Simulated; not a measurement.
Base system: GaSe in the beta-GaS type structure (space group P6_3/mmc, No. 194; a = 3.769 Å, c = 15.964 Å; layered, stacked along the Cartesian z axis). Axes: x lies along a and z along c of the hexagonal cell.

Calculations: plane-wave PAW DFT at the PBE-D3(BJ) level (unnamed code 420 eV), no spin-orbit coupling, earlier PAW set.

Strains are applied to the cell and any free atomic positions relax.

One change was made to it. Results:

```tsv
quantity	base	after
electron mass	0.095 mₑ along c, 0.12 mₑ across (at Γ)	0.12 mₑ along x, 0.11 mₑ along y, 0.074 mₑ along z (at Γ)
band gap	0.87 eV	0.57 eV
```

Q: Which of these changes matches the shifts?
(A) uniaxial strain ε_yy = +3.09 %
(B) isotropic strain +3.27 %
(C) uniaxial strain ε_zz = −1.25 %

A: A, uniaxial strain ε_yy = +3.09 %. For comparison, the band gap in the other runs: uniaxial strain ε_zz = −1.25 % gives 0.79 eV; isotropic strain +3.27 % gives 0.49 eV.

Masses are band curvatures over ±0.01 Å⁻¹ around the edge. No phonon test of stability was made.
